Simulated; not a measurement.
**One structure in several materials: [001] wire, 2 by 2 atomic columns, bare {100} faces**

The numbers are results of PBE (plane waves to 420 eV, PAW), not measurements.

Model cells with vacuum, each cut from its own PBE crystal and relaxed in the symmetry of the start. Spin was allowed only where a name says so.

Spin-orbit coupling is left out.

```json
[
 {"material": "PbS (rock salt)", "gap (eV)": "[?]"},
 {"material": "MgO (rock salt)", "gap (eV)": "3.23"},
 {"material": "NaF (rock salt)", "gap (eV)": "[?]"},
 {"material": "KCl (rock salt)", "gap (eV)": "4.95"},
 {"material": "PbTe (rock salt)", "gap (eV)": "1.63"}
]
```

### Question
Some entries are withheld; supply them.

### Answer

- PbS (rock salt), gap (eV): 2.07
- NaF (rock salt), gap (eV): 5.54
